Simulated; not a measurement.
This concerns the energy of the reaction as written. Reaction: 4 S (Fddd) + 2 Pt (fcc) → cell A. Negative: the products are lower in energy.

Cell A: a sheet of composition Pt2S4, 6 atoms, rectangular cell of 5.43 × 5.53 Å (30.0 Å²), symmetry P2₁/c within 0.02 Å, 1.3 Å thick under 16 Å of vacuum, in-plane vectors relaxed; planes from bottom to top: S2 | Pt2 | S2; a model cell; spin state with PBE: run without spin, k-point mesh 6×6×1.
```
CELL_PARAMETERS angstrom
      5.43360     0.00000     0.00000
      0.00000     5.52968     0.00000
      0.00000     0.00000    17.27229
ATOMIC_POSITIONS crystal
  Pt 0.50000 0.00000 0.50000
  Pt 0.00000 0.50000 0.50000
  S  0.89342 0.88659 0.53771
  S  0.10658 0.11341 0.46229
  S  0.39342 0.61341 0.46229
  S  0.60658 0.38659 0.53771
```

Reference: S (Fddd), 32 atoms in the cell, k-point mesh 4×4×4 on the run's own vectors. Conventional cell: a = 10.3211 Å, b = 12.6924 Å, c = 24.3750 Å, α = β = γ = 90.00°.

Reference: Pt (fcc, Fm-3m), 1 atom in the cell, k-point mesh 26×26×26 on the run's own vectors. Conventional cell: a = b = c = 3.9302 Å, α = β = γ = 90.00°.

Computed with an electronic-structure code (plane waves, PAW), the program's default PAW set, cutoff 500 eV. The structures are at rest with PBE+D3(BJ); other levels are single points on them. Neutral cells; Fermi-Dirac smearing of at most 0.10 eV in the solids, energies taken to zero width. The lattices are those relaxed with PBE+D3(BJ), so at other levels the solids can be strained, which adds to the spread. Larger cells are relaxed from a start prepared with the learned potential CHGNet, on a coarser mesh till forces fall under 0.03 eV/Å, which some starts already meet. A dispersion term (D3(BJ), or D4 for r2SCAN) was computed beside these levels and is taken off wherever the name lacks it. Static lattices, no vibrational contributions. No structure search was made; lower ones may exist. Spin-orbit coupling is left out. Cell A has symmetry P2₁/c within 0.02 Å and got no random move, so less symmetric positions, which may lie lower, weren't tried.

Question: What value does r2SCAN+D4 give?

Answer: -1.67 eV, for 4 S (Fddd) + 2 Pt (fcc) → cell A.

Question: How does the value move when the D4 dispersion term is left out, with the functional and structures kept?

Answer: 
```tsv
Method	value (eV)	less r2SCAN+D4
r2SCAN	-2.15	-0.48
```

The levels shown span 0.48 eV, from r2SCAN (-2.15) to r2SCAN+D4 (-1.67).

The program is a first-principles code.
